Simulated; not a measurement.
**PtS2: biaxial strain −3.00 %, plane normal [001], relaxed out of plane**

Base system: PtS2 in the CdI2 type structure (space group P-3m1, No. 164; a = 3.584 Å, c = 4.657 Å, relaxed with PBE-D3(BJ), which puts the layers clearly closer together than measured; layered, stacked along the Cartesian z axis). Axes: x lies along a and z along c of the hexagonal cell.

Modification: compressive biaxial strain of 3.00 % in the plane normal to [001], as in epitaxy on a mismatched substrate; the out-of-plane cell vector and the atoms relax.

Calculations: unnamed code, PBE-D3(BJ), PAW, cutoff 420 eV, no spin-orbit coupling. k-mesh 15×15×10 (Γ-centred); smearing 0.05 eV (Fermi–Dirac).

| quantity | base | changed | shift |
|---|---|---|---|
| shortest interatomic distance | 2.395 Å | 2.374 Å | -0.021 Å |
| pressure (mean of the normal stresses, compression positive) | 0.0 GPa | 4.7 GPa | +4.7 GPa |
| band gap | zero | 0.39 eV | – |
| gap character | absent | indirect, Γ → k = (0, 0.267, 0.300) in the run's primitive reciprocal basis | – |
| hole mass | – | 0.36 mₑ out of plane, 0.83 mₑ in plane (at Γ) | – |
| valence-band top at Γ (three highest levels, from the VBM) | – | 0.00, -1.21, -1.21 eV | – |
| out-of-plane strain (rough) | – | +6.23 % | – |
| mean in-plane stress (compression positive) (rough) | – | +7.1 GPa | – |

Without a gap, meshes like the base's 15×15×10 leave anisotropic stresses uncertain by several tenths of a GPa, and small strain energies with them. With Pt present, leaving out spin-orbit coupling can change the band edges. Effective masses come from finite differences of ±0.01 Å⁻¹. No phonon test of stability was made. The final runs are not spin-polarised. Bulk PtS2 is a semiconductor in experiment: the base's zero gap belongs to this level of theory and its short layer spacing.
